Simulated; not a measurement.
## A computed series for HgSe: response to strain

Consider HgSe in the zinc blende structure (space group F-43m, No. 216).

```yaml
crystal:
  lattice:
    - [0.00000, 3.09174, 3.09174]
    - [3.09174, 0.00000, 3.09174]
    - [3.09174, 3.09174, 0.00000]
  atoms:
    - { symbol: Se, position: [0.25000, 0.25000, 0.25000] }
    - { symbol: Hg, position: [0.00000, 0.00000, 0.00000] }
```

Cartesian axes are those of the cell as printed.

Strains are applied to the cell and any free atomic positions relax; under biaxial strain the out-of-plane vector relaxes too.

Calculations: Kohn–Sham DFT with the r2SCAN functional, run with PAW and 500 eV plane waves, spin-orbit coupling left out.

Candidates:
(a) biaxial strain −2.08 %, plane normal [001], relaxed out of plane
(b) isotropic strain +2.47 %
(c) biaxial strain −2.80 %, plane normal [001], relaxed out of plane

Notes on the quantities. energy relative to the base: free energy F.

### Question
Order them by energy relative to the base, lowest first.

### Answer
(a) biaxial strain −2.08 %, plane normal [001], relaxed out of plane (+2.9 meV/atom), (c) biaxial strain −2.80 %, plane normal [001], relaxed out of plane (+5.4 meV/atom), (b) isotropic strain +2.47 % (+23 meV/atom)

The mesh was chosen for an insulator and is coarse for the gapless case. Whether these cells are dynamically stable was not tested. The final runs are not spin-polarised.
